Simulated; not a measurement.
Take W in the bcc (W type) structure (space group Im-3m, No. 229) as the base.

```yaml
crystal:
  lattice:
    - [-1.59176, 1.59176, 1.59176]
    - [1.59176, -1.59176, 1.59176]
    - [1.59176, 1.59176, -1.59176]
  atoms:
    - { symbol: W, position: [0.00000, 0.00000, 0.00000] }
```

Cartesian axes are those of the cell as printed.

Computed with PBE, without spin-orbit coupling.

Base values:

The shortest interatomic distance is 2.757 Å.

Modification: a free-standing slab of 6 layers (6 atoms, 1 a layer) is cut normal to [110], with 15 Å of vacuum and the in-plane cell held at bulk.

Question: What happens to the change of the spacing d12 from its bulk value of 2.251 Å?

Answer: The change of the spacing d12 from its bulk value of 2.251 Å amounts to -3.7 %.

Question: How does this affect the excess energy per area of both faces?

Answer: The excess energy per area of both faces (slab less bulk energy over the cell's area: twice a surface energy) is 6.6 J/m² (uncertain by up to 0.1 J/m²).

Question: Predict the new change of the spacing d23 from its bulk value of 2.251 Å.

Answer: The change of the spacing d23 from its bulk value of 2.251 Å is +0.4 %.

Question: What does the calculation give for the shortest interatomic distance after the change?

Answer: The shortest interatomic distance decreases by 0.068 Å, from 2.757 Å to 2.689 Å.

Slab and bulk use different k-meshes, which limits the precision of the excess energy. Stability against distortions was not tested. The final runs are not spin-polarised.
